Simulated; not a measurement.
Consider Ag in the fcc (Cu type) structure (space group Fm-3m, No. 225; a = 4.148 Å; relaxed with 0.1 eV smearing). Axes: x, y, z lie along the cube axes.

Level of theory: PBE/PAW, scalar-relativistic without spin-orbit coupling.

The change: a pure shear with ε_yz = ε_zy = -0.0159, atoms relaxed at fixed cell.

### Question
Predict the stress tensor and what it implies for the stiffness.

### Answer
Stress of the strained cell less that of the base (GPa, compression positive):
```
    0.0     0.0     0.0
    0.0     0.1     1.3
    0.0     1.3     0.1
```

Then −Δσ/γ with γ = 2ε = -0.0318 gives secant stiffness values (nonlinear terms included at this strain): C44 ≈ 40 GPa.

Stability against distortions was not tested.
